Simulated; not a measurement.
**Worked sum: surface energy of the LaB6(100) slab, the mean of its two faces, with the listed reservoirs for the atoms in excess**

Consider the surface energy of the LaB6(100) slab, the mean of its two faces, with the listed reservoirs for the atoms in excess. Reaction: 4 La (P6₃/mmc) + 16 LaB6 (Pm-3m) → cell A.

A: a slab of LaB6 (Pm-3m) cut along (100), 116 atoms, square cell of 8.31 Å (69.0 Å²), symmetry P4/mmm within 0.02 Å, 16.0 Å thick under 17 Å of vacuum, in-plane vectors held at the crystal's; planes from bottom to top: La4B4 | B16 | B4 | La4 | B4 | B16 | B4 | La4 | B4 | B16 | B4 | La4 | B4 | B16 | La4B4; all atoms within 0.5 Å of the crystal's sites, so no reconstruction; spin state with PBE: run without spin.

Method: PAW, neutral cells at 0 K with nuclei at rest, on structures from PBE. The program runs with its default PAW set. Other levels take these structures. The lattices are those relaxed with PBE, so at other levels the solids can be strained, which adds to the spread. Larger cells are relaxed from a start prepared with the learned potential CHGNet, on a coarser mesh till forces fall under 0.03 eV/Å, which some starts already meet. A dispersion term (D3(BJ), or D4 for r2SCAN) was computed beside these levels and is taken off wherever the name lacks it. The runs are scalar-relativistic, without spin-orbit coupling.

Total energies of the cells in eV, at zero smearing width. They compare only within one column; the weights balance every element.

| cell | atoms | weight | PBE | RPBE |
|---|---|---|---|---|
| A: LaB6(100) slab | 116 | +1 | -140025.69150 | -140323.74886 |
| La (P6₃/mmc) | 4 | −1 | -25000.38286 | -25038.99707 |
| LaB6 (Pm-3m) | 28 | −4 | -28758.01440 | -28822.60287 |

PBE: (-140025.69150) − (-25000.38286) − 4 × (-28758.01440) = 6.7490 eV; dividing by 2 × 69.048 Å² and converting at 16.022 J/m² per eV/Å² gives 0.78 J/m².

RPBE: (-140323.74886) − (-25038.99707) − 4 × (-28822.60287) = 5.6597 eV; dividing by 2 × 69.048 Å² and converting at 16.022 J/m² per eV/Å² gives 0.66 J/m².
